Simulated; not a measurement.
Structures of equal composition on the (111) surface of fcc Au: a pseudomorphic layer of Re in the host's stacking; a pseudomorphic layer of Re in the other hollow. The slabs share one bottom face, and each structure is named by its start. These are constructed structures in small cells; real faces may alloy, dewet or reconstruct in larger ones, and not all known structures of the face are among them. Slabs of six Au planes, about 12 Å thick without the Re layer, Fermi-Dirac smearing of 0.1 eV. Bottom of the slabs: a bare face, its two planes held. Relaxed from the named starts with such symmetry as they have, on meshes of like density; energies extrapolated to zero smearing; no spin-orbit coupling, no U. Spin-polarised runs, if any, are marked in brackets, and their order is one that fits the cell; the others ran without spin.

Level of theory: PBE (plane waves to 420 eV, PAW).

Order them by energy per 1x1 cell (lowest first) at the level PBE.

a pseudomorphic layer of Re in the host's stacking (0.000 eV), a pseudomorphic layer of Re in the other hollow (0.031 eV)
